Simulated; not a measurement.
**A hop between neighbouring channels of interstitial Cu in rutile SnO2, charge state +1**

Defect: interstitial Cu in rutile SnO2, charge state +1. Level of theory: PBE, PAW (plane waves to 420 eV).

Settings: 72 host sites, the relaxed PBE lattice, one k-point at (0.250, 0.250, 0.250), smearing 0.01 eV, spin-restricted, no image-charge correction. Static, classical nuclei. The charge state is imposed; whether it is stable for some Fermi level was not computed. Sites that were not tried may lie lower. The one hop given runs perpendicular to the c axis, from one open channel to the next. Hops along the channel are not included, so its barrier need not be the one that limits diffusion along c.

Barriers: single points on a 2×2×2 k-point mesh shifted by half a step at the bands' geometries.

```json
[
 {"Route": "Cu moves alone to another site", "Start site over the lowest site run (eV)": "0.00", "Hop (Å)": "3.42", "Forward barrier (eV)": "1.47", "Backward barrier (eV)": "1.47", "Neighbours at the start": "2 O at 1.89, 2 O at 2.37, 2 O at 2.38 Å", "Neighbours at the saddle": "2 O at 1.82, 2 O at 2.33; Sn at 2.32 Å", "Saddle order": "not checked, on a symmetry element", "Forward, on the band's own sampling (eV)": "1.50"}
]
```

Paths come from climbing-image nudged elastic band runs.  A band can be held on a symmetry element, so unchecked saddle points there may be too high.
